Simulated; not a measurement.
C vacancy + N on the C site + N on the C site (V_C+N_C+N_C) in diamond: one set of geometries, relaxed with PBE, evaluated (PAW, plane waves to 420 eV, 500 eV under r2SCAN) with PBE, r2SCAN.

Set-up: 64-site cell; 2×2×2 shifted k-points; start: the C site; C 1.55 Å away; C 1.55 Å away; charged states image-corrected; finite-size errors of tenths of an eV; relaxed from one start, so a lower configuration may exist; flagged in the runs: a doubtful potential alignment.

```tsv
quantity	PBE	r2SCAN
host gap (eV)	4.13	4.34
neutral formation energy against graphite, N2 molecule in a box (eV)	5.12	4.98
largest moment on one atom at charge 0 (μB)	0.23	0.31
```

The neutral defect is a broken-symmetry singlet in both functionals: single atoms carry moments, but the total moment is zero.

PBE narrows the gap by 0.21 eV against r2SCAN.

The program is a quantum-chemistry and plane-wave code.
